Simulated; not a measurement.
Functionals compared on the (10-10) surface of hexagonal MoN in its 1x1 cell (cut with top plane 2 N, bottom plane 2 N), outermost plane spacing 0.83 Å in the ideal cut (one of several cuts of this face), with 4 N a cell over the bulk's ratio, in the program (plane waves, PAW). The structure was relaxed with PBE; the other rows are single points on it. Cutoff 420 eV.

Set-up: 36 atoms, Mo16N20, 10.7 Å thick at the start; mesh 13x4x1; 0.1 eV smearing; dipole correction on; all atoms relaxed; start symmetry kept, larger cells not searched; no spin, no spin-orbit, no U. These notes are the PBE run's.

```tsv
functional	work function of the top face (eV)	rough cost of the single point
PBE	6.14	–
LDA	6.49	very roughly 4 core-minutes
PBEsol	6.22	very roughly 4 core-minutes
RPBE	[?]	around 4 core-minutes (rough)
```

Task: Complete the blanks.

Result: 
- RPBE, work function of the top face (eV): 6.00

The program is an electronic-structure code.
